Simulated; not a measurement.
Start from PtSe2 in the CdI2 type structure (space group P-3m1, No. 164; layered; relaxed with 0.1 eV smearing).

```xyz
3
Lattice="3.7723 0.0000 0.0000 -1.8861 3.2669 0.0000 0.0000 0.0000 4.8194" Properties=species:S:1:pos:R:3 pbc="T T T"
Pt     0.0000     0.0000     0.0000
Se     1.8861     1.0890     1.2800
Se     0.0000     2.1779     3.5395
```

Cartesian axes are those of the cell as printed.

All numbers come from PBE-D3(BJ)/PAW, no spin-orbit coupling, earlier PAW set.

Strains are applied to the cell and any free atomic positions relax; under biaxial strain the out-of-plane vector relaxes too.

One change was made to it. Results:

```tsv
quantity	base	after
band gap	zero	zero
pressure (mean of the normal stresses, compression positive)	0.0 GPa	16.1 GPa
```

**Question.** Which change produced these results?
A) biaxial strain −2.91 %, plane normal [001], relaxed out of plane
B) isotropic strain −4.47 %
C) biaxial strain −4.76 %, plane normal [001], relaxed out of plane

**Answer.** B, isotropic strain −4.47 %. For comparison, the pressure in the other runs: biaxial strain −2.91 %, plane normal [001], relaxed out of plane gives 3.8 GPa; biaxial strain −4.76 %, plane normal [001], relaxed out of plane gives 6.1 GPa.

Whether these cells are dynamically stable was not tested. All final runs are without spin polarisation. Bulk PtSe2 is a known semimetal, so the zero gap of the unstrained crystal is expected.
